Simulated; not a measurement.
## Ga3Co under a change: biaxial strain +1.66 %, plane normal [001], relaxed out of plane

Consider Ga3Co (space group P4_2/mnm, No. 136; a = 6.1684 Å, c = 6.3609 Å; non-magnetic). Axes: x, y, z lie along a, b, c of the conventional cell.

The change: tensile biaxial strain of 1.66 % in the plane normal to [001], as in epitaxy on a mismatched substrate; the out-of-plane cell vector and the atoms relax.

Method: PBEsol (PAW, without spin-orbit coupling). Settings: 6×6×6 k-points, 0.05 eV Fermi–Dirac smearing.

The volume per atom grows by 0.26 Å³ to 15.39 Å³ and the space group stays P4_2/mnm (No. 136). The energy increases by 5.5 meV/atom and the band gap remains zero. The out-of-plane strain amounts to -1.56 % (rough).

Cost of the whole job for the changed cell (relaxation, final SCF and bands): about 10 core-minutes (a rough figure).

Without a gap, meshes like the base's 6×6×6 leave anisotropic stresses uncertain by several tenths of a GPa, and small strain energies with them. Stability against distortions was not tested. Seeded moments were not kept for the base. All final runs are without spin polarisation.
